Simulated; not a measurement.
Reference: CaO (Fm-3m), r2SCAN, rigid bands (plane waves, PAW, scalar-relativistic); axes and stresses refer to this cell.

```yaml
crystal:
  lattice:
    - [0.00000, 2.38357, 2.38357]
    - [2.38357, 0.00000, 2.38357]
    - [2.38357, 2.38357, 0.00000]
  atoms:
    - { symbol: Ca, position: [0.00000, 0.00000, 0.00000] }
    - { symbol: O, position: [0.50000, 0.50000, 0.50000] }
```

The Seebeck coefficient, n-type 1e19 cm⁻³ comes out as -333 μV/K. The hole conductivity mass is 1.40 mₑ and the Seebeck coefficient, p-type 1e19 cm⁻³ is 454 μV/K.

**Question.** Change: biaxial stress in (001) of 4.4 GPa (compression positive). What happens to Seebeck coefficient, n-type 1e19 cm⁻³, hole conductivity mass, Seebeck coefficient, p-type 1e19 cm⁻³?

**Answer.** Seebeck coefficient, n-type 1e19 cm⁻³ drops in size to -306 μV/K; hole conductivity mass falls to 1.25 mₑ; Seebeck coefficient, p-type 1e19 cm⁻³ falls to 433 μV/K.

Masses are for dilute carriers at 300 K, harmonic means over directions unless an axis is named. Seebeck coefficients are for the stated density at 300 K, with one relaxation time for all states and whether or not that doping can be reached. Spin-orbit coupling is left out unless a row names it. Stresses and pressures are the targets of the relaxation.  The structure type is held under load, also where the real crystal would transform.
